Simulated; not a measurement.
# Response to strain in ZnSiP2

Consider ZnSiP2 in the chalcopyrite structure (space group I-42d, No. 122; a = 5.3529 Å, c = 10.4456 Å). Axes: x, y, z lie along a, b, c of the conventional cell.

Strains are applied to the cell and any free atomic positions relax; under biaxial strain the out-of-plane vector relaxes too.

Computed with PBEsol (PAW; 420 eV plane waves; scalar-relativistic without spin-orbit coupling), earlier PAW set.

Computed cases, in order: biaxial strain −0.90 %, plane normal [001], relaxed out of plane; biaxial strain −0.63 %, plane normal [001], relaxed out of plane; the unstrained base; biaxial strain +0.58 %, plane normal [001], relaxed out of plane; biaxial strain +3.72 %, plane normal [001], relaxed out of plane.

Between which two neighbouring cases does the gap turn between direct and indirect?

Between biaxial strain −0.90 %, plane normal [001], relaxed out of plane (1.24 eV, indirect, Γ → M–S (33 % along)) and biaxial strain −0.63 %, plane normal [001], relaxed out of plane (1.24 eV, direct at Γ). The whole series: biaxial strain −0.90 %, plane normal [001], relaxed out of plane: 1.24 eV, indirect, Γ → M–S (33 % along); biaxial strain −0.63 %, plane normal [001], relaxed out of plane: 1.24 eV, direct at Γ; the unstrained base: 1.16 eV, direct at Γ; biaxial strain +0.58 %, plane normal [001], relaxed out of plane: 1.09 eV, direct at Γ; biaxial strain +3.72 %, plane normal [001], relaxed out of plane: 0.79 eV, direct at Γ.

Gaps are read on the SCF mesh and a high-symmetry path. No phonon test of stability was made.
